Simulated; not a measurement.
Amorphous Si26O36C8, 70 atoms at 2.27 g/cm³, one PBE-relaxed geometry, zone centre. Methods: PBE, scalar-relativistic without spin-orbit coupling; r2SCAN, scalar-relativistic without spin-orbit coupling; HSE06, scalar-relativistic without spin-orbit coupling. Plane waves to 420 eV (r2SCAN 500 eV); exact exchange is cut at the cell's faces.

The cell was made by melting and quenching with the CHGNet potential and then relaxed with DFT. O atoms were pushed apart under 1.9 Å during the dynamics, to hinder bonds among them. The hot cell started wider than the set density and was brought back towards it in steps. It is the lowest in DFT energy of 2 quenches. It is a model cell: composition and starting density were chosen by hand, and all elements were melted together. No dispersion term was used. A short ab initio anneal came between quench and relaxation. Its density started from a set value of 2.43 and ended at 2.27 g/cm³. Cooling (nominally 200 K/ps over its main leg) ran many orders faster than in experiment, which tends to leave more defects and strain. One small periodic cell is one sample of the glass; other quenches scatter about these values. The volume was free in the relaxation, at fixed shape. Stress components on the final sampling reach 1.8 GPa. On a 2×2×2 Γ-centred mesh force components of up to 0.20 eV/Å stay, since the relaxation ran on the zone centre alone.

The relaxation ran on the zone centre alone. At PBE the gap is 0.41 eV on a 2×2×2 Γ-centred mesh, and the spacing at the zone centre alone 0.60 eV. PBE was run without spin polarisation, r2SCAN and HSE06 with it, so differences from PBE mix the change of functional with that of the spin state. The spin-polarised states have zero total moment and weren't tested for stability against lower ones.

What zone-centre spacing does r2SCAN give, roughly?

0.67 eV (+0.07 eV against PBE); its state has unpaired spins.

What zone-centre spacing does HSE06 give, roughly?

1.08 eV (+0.48 eV against PBE); its state has unpaired spins.

The highest filled and the lowest empty state spread over these numbers of atoms (participation numbers): PBE: 11.4 and 9.6; r2SCAN: 10.9 and 8.3; HSE06: 10.5 and 7.4.
